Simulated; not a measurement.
**A computed series for InAs: response to strain**

Base system: InAs in the zinc blende structure (space group F-43m, No. 216; a = 6.110 Å). Axes: x, y, z lie along the cube axes.

Strains are applied to the cell and any free atomic positions relax; under biaxial strain the out-of-plane vector relaxes too.

Calculations: r2SCAN, PAW, 500 eV (scalar-relativistic without spin-orbit coupling).

Candidates:
(a) biaxial strain −1.50 %, plane normal [001], relaxed out of plane
(b) biaxial strain −1.00 %, plane normal [001], relaxed out of plane
(c) biaxial strain −3.00 %, plane normal [001], relaxed out of plane
(d) biaxial strain −2.00 %, plane normal [001], relaxed out of plane

Notes on the quantities. energy relative to the base: free energy F.

### Question
Order them by energy relative to the base, highest first.

### Answer
(c) biaxial strain −3.00 %, plane normal [001], relaxed out of plane (+13 meV/atom), (d) biaxial strain −2.00 %, plane normal [001], relaxed out of plane (+5.8 meV/atom), (a) biaxial strain −1.50 %, plane normal [001], relaxed out of plane (+3.2 meV/atom), (b) biaxial strain −1.00 %, plane normal [001], relaxed out of plane (+1.4 meV/atom)

No phonon test of stability was made.
